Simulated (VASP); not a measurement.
# Na2S: band gap against strain

Na2S (antifluorite, Fm-3m, 23.406 Å³/atom and stress up to 0.22 GPa in the relaxed cell, cube axes along x, y and z) under a strain ε along a cube axis (axis z), the other axes held. PBE in VASP (plane waves, PAW), 480 eV, 8×8×8 Γ-centred mesh, Gaussian smearing 0.05 eV; ions are relaxed, or left where forces stay under 0.02 eV/Å, within the symmetry of each cell. Gaps are the smallest on the run's k-mesh, which can miss an edge that lies off it, without spin-orbit coupling; in all rows the valence edge lies at Γ and the conduction edge at Γ.

Here s stands for strain and Eg for gap.

```
strain (%)  gap (eV)
----------  --------
0.00           2.473
0.50           2.454
1.00           2.435
1.50           2.415
3.00               ?
```

The 4 complete rows are fitted with a straight line, Eg against s. Means: s 0.75000, Eg 2.4443. About the means, the sum of products is -0.048250 and the sum of squares of s is 1.2500; the slope is their ratio. Least squares gives Eg = 2.4732 - 0.03860·s. Residuals (row less fit): -0.0002, 0.0001, 0.0004, -0.0003; standard error 0.0004 (degrees of freedom: 2). Over these rows the gap moves by -3.86 ± 0.03 eV per unit strain.

Q: Estimate the missing Eg (s = 3.00); what did the run itself give?

A: Eg = 2.4732 - 0.03860 × 3.0 = 2.3574 eV. The calculation gives 2.356 eV, 0.0014 eV below the prediction (1.2 % of the range of Eg in the table). The row lies outside the fitted rows, so this is an extrapolation. The scatter of the fitted rows lies at the last printed digit.

Rows are the converged runs of the series near zero and its far end, less any whose ions stayed unrelaxed beside relaxed ones; series whose fitted rows scatter by over a few per cent of the range, as at a crossing or softening among them, aren't shown in this form. Most that stay on the fit to the last digits aren't either.
